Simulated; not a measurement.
## cubic KMgF3 (0 0 1) on cubic KTaO3 (0 0 1) (film strained to the substrate, started from cuts of the bulks and a machine-learned relaxation; metallic at this level, with no gap by band count)

A periodic stack without vacuum, cubic KMgF3 (0 0 1) on cubic KTaO3 (0 0 1) (film strained to the substrate, started from cuts of the bulks and a machine-learned relaxation; metallic at this level, with no gap by band count): substrate slab K3Ta4O11, film K3Mg2F7, surface cells [[0, 1], [-1, 0]] and [[0, 1], [-1, 0]], film strained by -0.7 and -0.7 %, outermost planes OTa/OTa and FK/FK as cut, which need not be the usual terminations and can put a slab off its formula.

The start was prepared with a machine-learned potential, and the result is one local minimum, with the in-plane cell held and forces under 0.04 eV/Å; the film can end far from its bulk form.

These are PBE (plane waves to 420 eV, PAW) values and carry that method's errors. No spin–orbit coupling; the runs are not spin-polarised; PBE gaps are too small against experiment. Its k-point mesh 6×6×1, Fermi–Dirac width 0.05 eV.

- interface area = 16.2 Å²
- period = 24.65 Å
- gaps between the outermost planes at the two interfaces = 2.04 and 2.04 Å
- K–Ta contacts across the interfaces within 1.22 times the sum of covalent radii = 8, mean 3.61 Å
- K–O contacts across the interfaces within 1.22 times the sum of covalent radii = 8, mean 2.86 Å
- K–K contacts across the interfaces within 1.22 times the sum of covalent radii = 2, mean 4.20 Å
- F–Ta contacts across the interfaces within 1.22 times the sum of covalent radii = 2, mean 2.23 Å

```
CELL_PARAMETERS angstrom
      4.02460     0.00000     0.00000
      0.00000     4.02460     0.00000
      0.00000     0.00000    24.65111
ATOMIC_POSITIONS crystal
  K  0.96670 0.03330 0.12558
  Ta 0.46668 0.53332 0.04516
  O  0.96671 0.53330 0.03769
  O  0.46670 0.03329 0.03769
  O  0.46671 0.53329 0.12136
  K  0.96672 0.03328 0.28853
  Ta 0.46672 0.53328 0.20812
  O  0.96670 0.53330 0.20576
  O  0.46670 0.03330 0.20576
  O  0.46670 0.53330 0.28853
  K  0.96670 0.03330 0.45147
  Ta 0.46672 0.53328 0.36893
  O  0.96670 0.53330 0.37129
  O  0.46670 0.03330 0.37129
  O  0.46671 0.53329 0.45569
  Ta 0.46668 0.53332 0.53189
  O  0.96671 0.53330 0.53936
  O  0.46670 0.03329 0.53936
  K  0.96664 0.03336 0.62196
  Mg 0.46660 0.53340 0.70606
  F  0.96660 0.53341 0.70578
  F  0.46659 0.03340 0.70578
  F  0.46667 0.53333 0.62242
  K  0.96658 0.03342 0.78853
  Mg 0.46660 0.53340 0.87099
  F  0.96660 0.53341 0.87127
  F  0.46659 0.03340 0.87127
  F  0.46658 0.53342 0.78853
  K  0.96664 0.03336 0.95509
  F  0.46667 0.53333 0.95463
```
